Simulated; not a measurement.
# TiC: response to strain

Take TiC in the rock salt structure (space group Fm-3m, No. 225; relaxed with 0.1 eV smearing) as the base.

```
CELL_PARAMETERS angstrom
      0.00000     2.16652     2.16652
      2.16652     0.00000     2.16652
      2.16652     2.16652     0.00000
ATOMIC_POSITIONS crystal
  C  0.00000 0.00000 0.00000
  Ti 0.50000 0.50000 0.50000
```

Cartesian axes are those of the cell as printed.

Strains are applied to the cell and any free atomic positions relax; under biaxial strain the out-of-plane vector relaxes too.

All numbers come from PBE, PAW, 420 eV (spin-orbit coupling left out).

Notes on the quantities. energy relative to the base: free energy F.

```json
[
 {"change": "base", "energy relative to the base": "0 meV/atom", "space group": "Fm-3m (No. 225)", "volume per atom": "10.17 Å³"},
 {"change": "biaxial strain +4.98 %, plane normal [001], relaxed out of plane", "energy relative to the base": "+76 meV/atom", "space group": "I4/mmm (No. 139)", "volume per atom": "10.97 Å³"},
 {"change": "biaxial strain +1.16 %, plane normal [111], relaxed out of plane", "energy relative to the base": "+4.4 meV/atom", "space group": "R-3m (No. 166)", "volume per atom": "10.34 Å³"},
 {"change": "isotropic strain −1.19 %", "energy relative to the base": "+11 meV/atom", "space group": "Fm-3m (No. 225)", "volume per atom": "9.81 Å³"},
 {"change": "isotropic strain +2.86 %", "energy relative to the base": "+54 meV/atom", "space group": "Fm-3m (No. 225)", "volume per atom": "11.07 Å³"},
 {"change": "isotropic strain +3.02 %", "energy relative to the base": "+60 meV/atom", "space group": "Fm-3m (No. 225)", "volume per atom": "11.12 Å³"},
 {"change": "uniaxial strain ε_xx = −0.93 %", "energy relative to the base": "+1.5 meV/atom", "space group": "I4/mmm (No. 139)", "volume per atom": "10.07 Å³"},
 {"change": "uniaxial strain ε_xx = −0.67 %", "energy relative to the base": "+0.8 meV/atom", "space group": "I4/mmm (No. 139)", "volume per atom": "10.10 Å³"},
 {"change": "uniaxial strain ε_xx = +3.52 %", "energy relative to the base": "+18 meV/atom", "space group": "I4/mmm (No. 139)", "volume per atom": "10.53 Å³"},
 {"change": "uniaxial strain ε_yy = −5.97 %", "energy relative to the base": "+72 meV/atom", "space group": "I4/mmm (No. 139)", "volume per atom": "9.56 Å³"}
]
```

No phonon test of stability was made. All final runs are without spin polarisation.
